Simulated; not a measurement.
Start of a relaxation of MgS/ZnSe zinc blende (001) superlattice Mg7Zn5S6Se6 on Ge, with like interfaces (MgS held in this type, which need not be the stable form):

```xyz
24
Lattice="4.0777 0.0000 0.0000 0.0000 4.0777 0.0000 0.0000 0.0000 34.0796" Properties=species:S:1:pos:R:3 pbc="T T T"
Mg     0.0000     0.0000     0.0000
S      2.0388     0.0000     1.4122
Mg     2.0388     2.0388     2.8244
S      0.0000     2.0388     4.2366
Mg     0.0000     0.0000     5.6488
S      2.0388     0.0000     7.0610
Mg     2.0388     2.0388     8.4732
S      0.0000     2.0388     9.8854
Mg     0.0000     0.0000    11.2976
S      2.0388     0.0000    12.7098
Mg     2.0388     2.0388    14.1220
S      0.0000     2.0388    15.5342
Mg     0.0000     0.0000    16.9464
Se     2.0388     0.0000    18.3671
Zn     2.0388     2.0388    19.7963
Se     0.0000     2.0388    21.2255
Zn     0.0000     0.0000    22.6547
Se     2.0388     0.0000    24.0838
Zn     2.0388     2.0388    25.5130
Se     0.0000     2.0388    26.9422
Zn     0.0000     0.0000    28.3714
Se     2.0388     0.0000    29.8006
Zn     2.0388     2.0388    31.2297
Se     0.0000     2.0388    32.6589
```

Method: PBE (plane waves to 420 eV, PAW). Spin–orbit coupling is left out. Its k-point mesh 6×6×1, Fermi–Dirac width 0.01 eV.

Held fixed: cell quantities a, b, angles; free forces relaxed under 0.02 eV/Å.

Problem. What does it relax into, and how much energy is released?

Solution. The energy falls by 0.103 eV, and the end has space group P-4m2, which the start had and the run cannot lower.

```xyz
24
Lattice="4.0777 0.0000 0.0000 0.0000 4.0777 0.0000 0.0000 0.0000 34.1778" Properties=species:S:1:pos:R:3 pbc="T T T"
Mg     0.0000     0.0000     0.0876
S      2.0388     0.0000     1.4948
Mg     2.0388     2.0388     2.8969
S      0.0000     2.0388     4.2967
Mg     0.0000     0.0000     5.6969
S      2.0388     0.0000     7.0972
Mg     2.0388     2.0388     8.4976
S      0.0000     2.0388     9.8980
Mg     0.0000     0.0000    11.2984
S      2.0388     0.0000    12.6986
Mg     2.0388     2.0388    14.0983
S      0.0000     2.0388    15.5005
Mg     0.0000     0.0000    16.9077
Se     2.0388     0.0000    18.4726
Zn     2.0388     2.0388    19.8957
Se     0.0000     2.0388    21.3187
Zn     0.0000     0.0000    22.7408
Se     2.0388     0.0000    24.1637
Zn     2.0388     2.0388    25.5865
Se     0.0000     2.0388    27.0093
Zn     0.0000     0.0000    28.4323
Se     2.0388     0.0000    29.8543
Zn     2.0388     2.0388    31.2773
Se     0.0000     2.0388    32.7004
```
